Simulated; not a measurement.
Take AgCl in the rock salt structure (space group Fm-3m, No. 225; a = 5.611 Å) as the base. Axes: x, y, z lie along the cube axes.

Method: PBE (PAW; 420 eV plane waves; no spin-orbit coupling).

Base values:

The pressure comes out as 0.00 GPa and the band gap comes out as 0.92 eV.

Now apply this change: biaxial strain +2.08 %, plane normal [111], relaxed out of plane (Cartesian); in-plane vectors clamped, the third vector and the atoms free.

Q: Estimate the effect on the out-of-plane strain.

A: The out-of-plane strain amounts to -3.14 %.

Q: What happens to the pressure?

A: The pressure (mean of the normal stresses, compression positive) goes from zero to -0.43 GPa.

Q: What does the calculation give for the band gap after the change?

A: The band gap falls by 0.036 eV (0.92 eV → 0.89 eV).

No phonon test of stability was made.
